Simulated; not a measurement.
Worked calculations on one periodic cell of amorphous Ge$_{18}$O$_{36}$: Ge18O36, 54 atoms, volume 881.5 Å³, made by a melt-quench on the CHGNet potential and relaxed with DFT. O atoms were pushed apart under 1.9 Å during the dynamics, to hinder bonds among them. It is a model cell: composition and starting density were chosen by hand, and all elements were melted together. Cycles of charging were run to anneal it. The numbers are results of PBE, scalar-relativistic without spin-orbit coupling (plane waves to 420 eV, PAW), not measurements. Sampling: a 2×2×2 Γ-centred mesh; Fermi-Dirac width 0.02 eV; no spin polarisation. Its volume was relaxed, its shape was free, and it stands at a mean pressure of 0.0 GPa with stress components up to 0.1 GPa; the relaxation ran on the zone centre alone. Its density went from a set 3.71 to 3.55 g/cm³. The cell is small and was quenched far faster than a real film, so it is one sample of the glass.

Total energies at the same level (extrapolated to zero smearing): the glass cell -97729.153 eV at 0.0 GPa; quartz-type GeO2, relaxed, -16289.0375 eV for 9 atoms.

Problem. How much energy would crystallisation to that phase release at 0 K?

Solution. Per atom: -97729.153/54 − (-16289.0375/9) = -1809.7991 − (-1809.8931) = +0.0940 eV. A formula unit has 3 atoms, so this is 3 × 0.0940 = 0.282 eV, or 27 kJ/mol (1 eV = 96.485 kJ/mol). Read it as an upper bound for a slowly cooled glass; no measured value is set beside it.

Problem. Count formal charges (Ge +4, O -2). What does the count lead one to expect at the Fermi level, and what does the calculation give?

Solution. 18 × (+4) + 36 × (-2) = 0. The charges balance, so the anion-derived valence states can be full and a gap can open. On this mesh the highest filled and lowest empty level lie 2.43 eV apart, the PBE gap of this cell, with a localised state at one edge or both.

Four energies for an added electron at PBE on the zone centre alone (charged cells in a uniform background, spin-polarised): neutral at the neutral geometry -97728.920 eV; charged at the neutral geometry -97724.150 eV; charged and relaxed -97724.193 eV; neutral at the charged geometry -97728.871 eV.

Problem. Find the two relaxation energies and their sum, the reorganisation energy.

Solution. On charging: -97724.150 − (-97724.193) = 0.043 eV. On discharging: -97728.871 − (-97728.920) = 0.049 eV. The sum is 0.092 eV. The carrier's level spreads over 47 of the 54 atoms' worth, more than a fifth of the atoms or a third of the atoms of its main element (six at least), and the sum is small, so it counts as a band carrier, whose relaxation energy shrinks as the cell grows. PBE's self-interaction favours spread-out carriers, so a hybrid can localise more.
